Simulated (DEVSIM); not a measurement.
abrupt In0.49Ga0.51P n-p junction

Device: abrupt In0.49Ga0.51P n-p junction, at 250 K.

```csv
layer (left to right),material,thickness (μm),Nd (cm⁻³),Na (cm⁻³),τn (s),τp (s)
1,In0.49Ga0.51P,22.0,2.9e15,-,2.8e-9,2.8e-9
2,In0.49Ga0.51P,2.70,-,3.4e16,2.8e-9,2.8e-9
```

Left contact: ohmic. Right contact: ohmic. Voltage is applied to the left contact. Recombination: SRH at mid-gap. Mobility is constant in doping.

This is a model device: material constants are rounded textbook-type values typed into the input, and sizes, dopings and lifetimes were drawn at random. Values at 300 K; Nc and Nv go as T^1.5, mobilities as T to minus their exponent, the gap by Varshni's rule with the affinity fixed.

```csv
parameter,In0.49Ga0.51P
gap (eV),1.89
affinity (eV),4
permittivity,11.8
Nc (cm⁻³),9e17
Nv (cm⁻³),1.3e19
μn (cm²/Vs),1500
μp (cm²/Vs),80
T exponent of μn,1.66
T exponent of μp,2
Varshni α (eV/K),0.0005
Varshni β (K),250
```

DEVSIM, 1D drift-diffusion, Boltzmann statistics, complete ionisation; no tunnelling, impact ionisation, image-force lowering or self-heating.

```yaml
potential_step_across_the_device_at_zero_bias: 1.669 V
largest_field_in_the_device_at_zero_bias: 37000 V/cm
Dark forward voltage at 1 A/cm²: 1.548 V
Dark forward voltage at 100 A/cm²: 1.891 V
```

Small-signal capacitance in reverse bias (quasi-static):

```json
[
 {"V (V)": "0.1", "C (nF/cm²)": "11.4"},
 {"V (V)": "0.25", "C (nF/cm²)": "10.9"},
 {"V (V)": "0.5", "C (nF/cm²)": "10.3"},
 {"V (V)": "0.75", "C (nF/cm²)": "9.70"},
 {"V (V)": "1", "C (nF/cm²)": "9.23"},
 {"V (V)": "1.5", "C (nF/cm²)": "8.46"},
 {"V (V)": "2", "C (nF/cm²)": "7.85"},
 {"V (V)": "2.5", "C (nF/cm²)": "7.36"},
 {"V (V)": "3.25", "C (nF/cm²)": "6.77"},
 {"V (V)": "4", "C (nF/cm²)": "6.31"},
 {"V (V)": "5", "C (nF/cm²)": "5.81"}
]
```

Dark forward current:

| V (V) | J (A/cm²) |
|---|---|
| -0.30 | -1.3e-14 |
| -0.40 | -1.4e-13 |
| -0.45 | -4.4e-13 |
| -0.55 | -4.7e-12 |
| -0.60 | -1.5e-11 |
| -0.70 | -1.7e-10 |
| -0.75 | -5.4e-10 |
| -0.85 | -5.9e-9 |
| -0.90 | -2.0e-8 |
| -1.00 | -2.2e-7 |
| -1.05 | -7.2e-7 |
| -1.15 | -8.2e-6 |
| -1.20 | -2.8e-5 |
| -1.30 | -0.00035 |
| -1.35 | -0.0013 |
| -1.45 | -0.026 |
| -1.50 | -0.16 |
| -1.60 | -5.3 |
| -1.65 | -15 |
| -1.75 | -46 |
| -1.80 | -64 |
| -1.90 | -100 |
| -1.95 | -130 |
| -2.05 | -170 |
| -2.10 | -190 |
| -2.20 | -240 |
| -2.25 | -260 |
| -2.35 | -310 |
